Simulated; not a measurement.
# A computed series for BaTiO3: response to strain

Base system: BaTiO3 (space group P4mm, No. 99; a = 3.972 Å, c = 4.113 Å). Axes: x, y, z lie along a, b, c of the conventional cell.

Strains are applied to the cell and any free atomic positions relax; under biaxial strain the out-of-plane vector relaxes too; under stress the whole cell relaxes.

Calculations: r2SCAN, PAW, 500 eV (no spin-orbit coupling).

```csv
case,smallest direct gap,band gap,shortest interatomic distance
base,2.70 eV,2.23 eV,1.821 Å
"biaxial strain −4.36 %, plane normal [001], relaxed out of plane",(withheld),(withheld),(withheld)
"biaxial strain −0.74 %, plane normal [001], relaxed out of plane",2.79 eV,2.25 eV,1.817 Å
"biaxial strain +2.06 %, plane normal [001], relaxed out of plane",2.49 eV,2.16 eV,1.833 Å
"biaxial strain +4.12 %, plane normal [001], relaxed out of plane",2.30 eV,2.05 eV,1.844 Å
isotropic strain +3.88 %,2.61 eV,2.07 eV,1.773 Å
"uniaxial stress, 1 GPa compression along z",2.64 eV,2.23 eV,1.830 Å
"uniaxial stress, 3 GPa compression along x",2.76 eV,2.24 eV,1.817 Å
```

### Question
What belongs in the blanks?

### Answer

- biaxial strain −4.36 %, plane normal [001], relaxed out of plane, smallest direct gap: 3.20 eV
- biaxial strain −4.36 %, plane normal [001], relaxed out of plane, band gap: 2.35 eV
- biaxial strain −4.36 %, plane normal [001], relaxed out of plane, shortest interatomic distance: 1.785 Å

The relaxations kept the symmetry of the strained tetragonal cell, so the polarisation stays along z throughout. In-plane polarisation, which tensile biaxial strain favours, was not tried. All final runs are without spin polarisation.
